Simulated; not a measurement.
Data:

End structure of a constructed model of the (111)B surface of zinc-blende ZnS (in the relaxation 3 S–Zn bonds formed), S-terminated, 2x2 Zn adatom at T4 (bottom of the slab: 2 H on 4 bottom sites):

```
CELL_PARAMETERS angstrom
      7.69839     0.00000     0.00000
     -3.84919     6.66700     0.00000
      0.00000     0.00000    30.00000
ATOMIC_POSITIONS crystal
  Zn 0.34363 0.15637 0.31549
  Zn 0.83001 0.16929 0.34482
  Zn 0.33071 0.66999 0.34482
  Zn 0.84371 0.65629 0.31539
  S  0.17204 0.32796 0.35246
  S  0.66251 0.33728 0.35351
  S  0.16272 0.83749 0.35351
  S  0.67226 0.82774 0.35203
  Zn 0.16667 0.33333 0.43179
  Zn 0.66667 0.33333 0.43179
  Zn 0.16667 0.83333 0.43179
  Zn 0.66667 0.83333 0.43179
  S  0.00000 0.00000 0.45798
  S  0.50000 0.00000 0.45798
  S  0.00000 0.50000 0.45798
  S  0.50000 0.50000 0.45798
  Zn 0.98457 0.99251 0.53640
  Zn 0.50796 0.99204 0.53643
  Zn 0.00020 0.49980 0.53784
  Zn 0.50749 0.51543 0.53640
  S  0.33347 0.16653 0.55089
  S  0.83366 0.16717 0.56631
  S  0.33283 0.66634 0.56631
  S  0.83362 0.66638 0.56616
  Zn 0.33346 0.16654 0.62387
  Zn 0.82354 0.14690 0.64765
  Zn 0.35310 0.67646 0.64765
  Zn 0.82355 0.67645 0.64752
  S  0.17605 0.32395 0.66841
  S  0.64815 0.32399 0.66840
  S  0.17601 0.85185 0.66840
  S  0.66680 0.83320 0.67860
  H  0.33587 0.16413 0.26422
  H  0.83740 0.66260 0.26408
  Zn 0.33339 0.16661 0.70464
```

Slab: 35 atoms, 13.6 Å thick at the start with caps and adatoms (thin: gaps and levels are the slab's own); k 3x3x1, smearing 0.025 eV, dipole-corrected; 8 atoms held, the rest relaxed; held to the start's symmetry, so lower structures may exist; no spin, no spin-orbit, no U. In PBE it lies 0.07 eV a 1x1 cell over the lowest computed structure of the same composition (2x2 Zn adatom at H3).

Estimate the gap of the slab on its k-mesh that the program with PBE returns for this input.

1.50 eV

Estimate the highest filled level below the top vacuum level that PBE returns for this input.

5.34 eV
